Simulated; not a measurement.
Short convergence ladders for a (100) slab of SrGa2 (cut from a parent of space group no. 191; 6 atoms in the cell)

```xyz
6
Lattice="4.3294 0.0000 0.0000 0.0000 4.8245 0.0000 0.0000 0.0000 20.2490" Properties=species:S:1:pos:R:3 pbc="T T T"
Sr     2.1647     0.0000     8.2498
Ga     0.0000     2.4123     9.4996
Ga     0.0000     2.4123     7.0000
Sr     0.0000     0.0000    11.9992
Ga     2.1647     2.4123    13.2490
Ga     2.1647     2.4123    10.7494
```

Base method: PBEsol, default PAW files made with PBE (plane waves).

Base settings: basis.ecutwfc = 30.9 Ry; kpoints.mp_grid.grid = 6 5 1; hamiltonian.xc = pbesol; hamiltonian.pseudopotentials = {kind: paw} (the program's default PAW files); scf.occupations.method = fermi_dirac; scf.occupations.width = 0.0073 Ry.

The count of work is k-points × plane waves × bands × iterations; it is no time. Core times come from one kind of shared machine, to one figure; runs under 30 s give none.

**The k-point mesh**

Only quantities that move along the ladder and can be compared are tabulated.

| kpoints.mp_grid.grid | free energy less the last step's (meV/atom) | largest difference of a force vector from the last step's (eV/Å) | count of work / last | core time / last (rough) |
|---|---|---|---|---|
| 2 2 1 | 68.25 | 0.139 | 0.040 | – |
| 3 3 1 | 27.54 | 0.060 | 0.036 | – |
| 4 3 1 | 3.89 | 0.061 | 0.048 | – |
| 4 4 1 | 3.11 | 0.096 | 0.082 | – |
| 5 4 1 | 2.26 | 0.045 | 0.082 | – |
| 6 5 1 | 5.56 | 0.039 | 0.11 | – |
| 7 6 1 | 1.61 | 0.016 | 0.15 | – |
| 8 7 1 | 1.54 | 0.012 | 0.18 | – |
| 9 8 1 | 0.82 | 0.009 | 0.23 | 0.2 |
| 11 9 1 | -0.04 | 0.009 | 0.27 | 0.3 |
| 12 11 1 | -0.02 | 0.002 | 0.38 | 0.4 |
| 14 13 1 | 0.11 | 0.001 | 0.51 | 0.5 |
| 17 15 1 | 0.03 | 0.002 | 0.65 | 0.7 |
| 20 18 1 | 0.00 | 0.000 | 1.0 | 1 |

Coarsest kpoints.mp_grid.grid that holds the free energy within 1 meV/atom of the last step, with all finer ones: 9 8 1, at 0.23 of the last step's count of work and about 0.2 of the last step's time; the step before is off by 1.5 meV/atom.

Coarsest kpoints.mp_grid.grid that holds the forces within 0.005 eV/Å of the last step, with all finer ones: 12 11 1, at 0.38 of the last step's count of work and about 0.4 of the last step's time; the step before is off by 0.009 eV/Å.

**The depth of the slab**

On a (100) slab of SrGa2 (cut from a parent of space group no. 191; 3 atoms in the cell), and deeper slabs.

Surface energy = (E_slab − N e_bulk)/2A, with e_bulk from the bulk crystal on its finest mesh (264 k-points); errors per atom of slab and bulk, whose meshes differ, grow with N.

The mesh stays at the base's, so the ladder's end is converged at best in this setting alone.

Only quantities that move along the ladder and can be compared are tabulated.

| atoms | unrelaxed surface energy (J/m²) | count of work / last | core time / last (rough) |
|---|---|---|---|
| 3 | 1.142 | 0.034 | – |
| 6 | 1.244 | 0.11 | – |
| 9 | 1.309 | 0.19 | – |
| 12 | 1.335 | 0.29 | 0.2 |
| 15 | 1.337 | 0.41 | 0.4 |
| 18 | 1.342 | 0.56 | 0.5 |
| 24 | 1.351 | 1.0 | 1 |

State of the unrelaxed surface energy at the end of the ladder: still drifting one way, by 0.014 J/m² over the last two steps, so the last step is no safe reference.

On the base run: the starting cell comes from a database of computed structures (which also holds hypothetical and non-ambient phases and stackings), without a prior relaxation at this level. The slab is cut from that crystal, and its faces are unrelaxed. Its lattice was rescaled by up to half a per cent.

Keys are those of the program.
